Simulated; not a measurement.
# SrF2, pressure series

The reference is SrF2 in the fluorite structure (space group Fm-3m, No. 225).

```cif
data_F8Sr4
_chemical_formula_sum 'Sr4 F8'
_space_group_name_H-M_alt 'Fm-3m'
_space_group_IT_number 225
_space_group_name_Hall '-F 4 2 3'
_cell_length_a 5.75810
_cell_length_b 5.75810
_cell_length_c 5.75810
_cell_angle_alpha 90.000
_cell_angle_beta 90.000
_cell_angle_gamma 90.000
loop_
_atom_site_label
_atom_site_type_symbol
_atom_site_symmetry_multiplicity
_atom_site_Wyckoff_symbol
_atom_site_fract_x
_atom_site_fract_y
_atom_site_fract_z
_atom_site_occupancy
Sr1 Sr 4 a 0.00000 0.00000 0.00000 1
F1 F 8 c 0.25000 0.25000 0.25000 1
```
(The calculation used a cell of 3 atoms; values per cell refer to that cell.)

Cell and atoms are relaxed at each pressure.

Computed with PBEsol, spin-orbit coupling left out.

| P (GPa) | V (Å³/atom) |
|---|---|
| -1.99 | 16.379 |
| -0.99 | 16.133 |
| 0.30 | 15.843 |
| 0.70 | 15.759 |
| 1.49 | 15.599 |
| 2.99 | 15.321 |
| 4.99 | 14.988 |
| 7.49 | 14.621 |
| 9.99 | 14.297 |

Task: Fit a third-order Birch–Murnaghan equation of state.

Result: Least squares on P(V) = (3B₀/2)[(V₀/V)^(7/3) − (V₀/V)^(5/3)]·[1 + (3/4)(B₀′ − 4)((V₀/V)^(2/3) − 1)] gives V₀ = 15.91 Å³/atom, B₀ = 73 GPa and B₀′ = 4.7.

Between the base and pressure 7.5 GPa the gap moves from 6.90 eV to 7.37 eV, a mean slope of 63 meV/GPa.

Load acts through the strain it causes; cell and atoms are relaxed under it. Stability against distortions was not tested. No other phases were tried under pressure.
